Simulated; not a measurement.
Consider this model of amorphous IGZO (In$_{10}$Ga$_{10}$Zn$_{5}$O$_{35}$).

```
Ga2In2ZnO7
1.0
    9.07118    -0.33453     0.23923
   -0.33453     9.02408    -0.16244
    0.23923    -0.16244     9.13588
In Ga Zn O
10 10 5 35
Direct
  0.55191   0.77448   0.32611
  0.75577   0.63518   0.99493
  0.59888   0.35063   0.76762
  0.37722   0.45111   0.11733
  0.91544   0.85955   0.25882
  0.66228   0.22131   0.08824
  0.03894   0.94176   0.88859
  0.71043   0.13068   0.47358
  0.85489   0.70541   0.65550
  0.71281   0.48487   0.38010
  0.68430   0.98219   0.81661
  0.93080   0.34725   0.87195
  0.00704   0.02386   0.56884
  0.20717   0.60346   0.75707
  0.27071   0.74790   0.06112
  0.38378   0.43884   0.50073
  0.38417   0.08154   0.99603
  0.24148   0.24275   0.71985
  0.02340   0.52471   0.20453
  0.01554   0.20895   0.17625
  0.52214   0.68156   0.70229
  0.18743   0.74297   0.42625
  0.37419   0.94560   0.62915
  0.05435   0.38481   0.51247
  0.28842   0.09823   0.33540
  0.24266   0.56539   0.96226
  0.88031   0.85320   0.03752
  0.57797   0.03136   0.65473
  0.41978   0.47337   0.70126
  0.15429   0.37535   0.21696
  0.91444   0.47533   0.04174
  0.35610   0.90295   0.41272
  0.07444   0.05826   0.28701
  0.34565   0.77472   0.74839
  0.23405   0.93680   0.01127
  0.17183   0.04063   0.69038
  0.74885   0.66196   0.22979
  0.57324   0.01425   0.99545
  0.70897   0.95724   0.32510
  0.94081   0.51423   0.40126
  0.81128   0.25383   0.25009
  0.04143   0.71728   0.78348
  0.02359   0.18005   0.97342
  0.65774   0.67778   0.52468
  0.92649   0.19774   0.53764
  0.41140   0.19976   0.17064
  0.60955   0.32516   0.52410
  0.87399   0.95525   0.72564
  0.99259   0.83341   0.47950
  0.27112   0.25607   0.50792
  0.44369   0.70529   0.13674
  0.09980   0.38434   0.74289
  0.11776   0.71589   0.21697
  0.21734   0.56571   0.53308
  0.38515   0.21883   0.84972
  0.47828   0.50064   0.33039
  0.75436   0.21238   0.86050
  0.80290   0.49389   0.77106
  0.67377   0.76287   0.82922
  0.58735   0.42887   0.00918
```

Methods: PBE, scalar-relativistic without spin-orbit coupling; r2SCAN, scalar-relativistic without spin-orbit coupling; HSE06, scalar-relativistic without spin-orbit coupling. Neutral PBE cell, which sets geometry, pressure and energy: sampling: a 2×2×2 Γ-centred mesh; Fermi-Dirac width 0.02 eV; no spin polarisation. Exact exchange is cut at the faces of this 9 Å cell, which leaves hybrid gaps a finite-size error.

It comes from a melt-quench run on a machine-learned potential (CHGNet), relaxed afterwards by DFT. O atoms were pushed apart during the dynamics, to hinder bonds among them. The hot cell started wider than the set density and was brought back towards it in steps. It is the lowest in DFT energy of 2 quenches. It is a model cell: composition and starting density were chosen by hand, and all elements were melted together. No dispersion term was used. A short ab initio anneal came between quench and relaxation. The quench was far faster than any real one, so the model tends to hold more defects than a real film. A cell of this size samples the disorder only roughly. The volume was held where the preparation left it and the shape relaxed.

Question: Give the pressure, the energy against reference phases and the spacing of the highest filled and lowest empty levels.

Answer: 
| Item | Value |
|---|---|
| Pressure on a 2×2×2 Γ-centred mesh | 1.65 GPa |
| Largest force and stress component on that mesh (the relaxation ran on the zone centre alone) | 0.09 eV/Å and 1.7 GPa |
| Energy relative to spinel ZnGa2O4 + bixbyite In2O3 (lowest mix at this level among the phases computed, not always the ambient ones) | 0.151 eV/atom |
| Level gap on a 2×2×2 Γ-centred mesh (PBE) | 0.75 eV |
| Level gap at the zone centre (PBE) | 0.73 eV |
| Level gap at the zone centre (r2SCAN) | 1.19 eV |
| Level gap at the zone centre (HSE06) | 2.32 eV |
| Distance between the nearest levels spread over more than a fifth of the atoms or a third of the atoms of their main element (six at least) (PBE, zone centre) | 1.09 eV |

Question: At PBE and the zone centre, how localised are the states just below and above the Fermi level (participation number: the atoms over which a state spreads)?

Answer: The highest filled state is spread over 7.0 atoms' worth, largest on O34, with weights by element (charge in smoothed Voronoi cells) O 0.83, Zn 0.14, In 0.02. The lowest empty state is spread over 54.7 atoms' worth, largest on In1, with weights by element (charge in smoothed Voronoi cells) O 0.53, In 0.24, Ga 0.14.

At PBE the levels at the filled edge of the gap are localised (band-tail or defect states), and the nearest spread-out levels lie 1.1 eV apart at the zone centre.

Cut-offs for bonds: In-In 3.12 Å, In-Ga 2.90 Å, In-Zn 2.90 Å, In-O 2.70 Å, Ga-Ga 2.68 Å, Ga-Zn 2.68 Å, Ga-O 2.46 Å, Zn-Zn 2.68 Å, Zn-O 2.26 Å, O-O 1.58 Å. Two cations that share two anions don't count as bonded, nor two that share one unless they lie closer than In-In 3.04 Å, In-Ga 2.82 Å, In-Zn 2.82 Å, Ga-Ga 2.61 Å, Ga-Zn 2.61 Å, Zn-Zn 2.61 Å.
